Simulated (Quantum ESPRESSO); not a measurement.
Quantum ESPRESSO run on Cu3N (Pm-3m, 4 atoms in the cell): self-consistent single point.

Method of the run: PBE, SSSP 1.1.2 precision (PBE) pseudopotentials (plane waves; Quantum ESPRESSO).

The change in words: lattice scaled by 0.98. Reference geometry:
```
Cu3N
1.0
    3.83607     0.00000     0.00000
    0.00000     3.83607     0.00000
    0.00000     0.00000     3.83607
Cu N
3 1
Cartesian
  0.00000   0.00000   1.91804
  1.91804   0.00000   0.00000
  0.00000   1.91804   0.00000
  0.00000   0.00000   0.00000
```

Reference input (self-consistent single point, DFT, PBE, plane waves, SSSP 1.1.2 precision (PBE) pseudopotentials): ecutwfc = 75 Ry; occupations = smearing; smearing = gauss; degauss = 0.019992 Ry; potentials = {Cu: Cu_ONCV_PBE-1.0.oncvpsp.upf, N: N.oncvpsp.upf}; K_POINTS = automatic 7 7 7 0 0 0; conv_thr = 1e-09 Ry; mixing_beta = 0.5. This run's input differs from it in these lines:

```diff
@@ -11,3 +11,3 @@
   ibrav = 1
-  A = 3.8360720000
+  A = 3.7593510000
   nat = 4
```

Output, abridged:

```
     Self-consistent Calculation

     iteration #  1     ecut=    75.00 Ry     beta= 0.50

---- Real-time Memory Report at c_bands before calling an iterative solver
           106 MiB given to the printing process from OS
            68 MiB allocation reported by mallinfo(arena+hblkhd)
------------------

     Threshold (ethr) on eigenvalues was too large:
     Diagonalizing with lowered threshold

---- Real-time Memory Report at c_bands before calling an iterative solver
           114 MiB given to the printing process from OS
            71 MiB allocation reported by mallinfo(arena+hblkhd)
------------------

   [... lines left out ...]

---- Real-time Memory Report at c_bands before calling an iterative solver
           125 MiB given to the printing process from OS
            88 MiB allocation reported by mallinfo(arena+hblkhd)
------------------

     total energy              =   -1116.13065394 Ry
     estimated scf accuracy    <          8.6E-09 Ry

     iteration # 11     ecut=    75.00 Ry     beta= 0.50

---- Real-time Memory Report at c_bands before calling an iterative solver
           126 MiB given to the printing process from OS
            89 MiB allocation reported by mallinfo(arena+hblkhd)
------------------
     End of self-consistent calculation

     the Fermi energy is    12.6859 ev

!    total energy              =   -1116.13065394 Ry
     estimated scf accuracy    <          9.8E-10 Ry
     smearing contrib. (-TS)   =      -0.00008492 Ry
     internal energy E=F+TS    =   -1116.13056901 Ry

     convergence has been achieved in  11 iterations

     Forces acting on atoms (cartesian axes, Ry/au):

     atom    1 type  1   force =     0.00000000    0.00000000    0.00000000
   [... zero for the other atoms too ...]

     Total force =     0.000000     Total SCF correction =     0.000000

          total   stress  (Ry/bohr**3)                   (kbar)     P=       55.65
   0.00037833   0.00000000   0.00000000           55.65        0.00        0.00
   0.00000000   0.00037833   0.00000000            0.00       55.65        0.00
   0.00000000   0.00000000   0.00037833            0.00        0.00       55.65

   JOB DONE.
```

The run converged in 11 iterations. Against the reference run the free energy rises by 18.0 meV/atom, the pressure goes from -2.25 to 5.57 GPa and the gap on the mesh goes from 1.042 to 0.945 eV. The pressures aren't converged with the cutoff: integrated over the volume change they give a clearly smaller energy rise than the one found. This points to a Pulay stress that makes both pressures too low, by an amount comparable to the reference's -2.25 GPa, which therefore says little about its distance from equilibrium. The gaps on the mesh are not the band gaps of Cu3N at this level: the odd Γ-centred 7×7×7 mesh misses the zone-boundary points R and M, where the valence and conduction band edges lie, so the true PBE gap is much smaller, and its change with volume can't be read from these values.

The starting cell comes from a database of computed structures (which also holds hypothetical and non-ambient phases and stackings), without a prior relaxation at this level. Its lattice was rescaled by a random factor within 2.5 % of one. For this run, on top of that: lattice scaled by 0.98. With a pressure of about 6 GPa the cell is away from its equilibrium volume at this level.
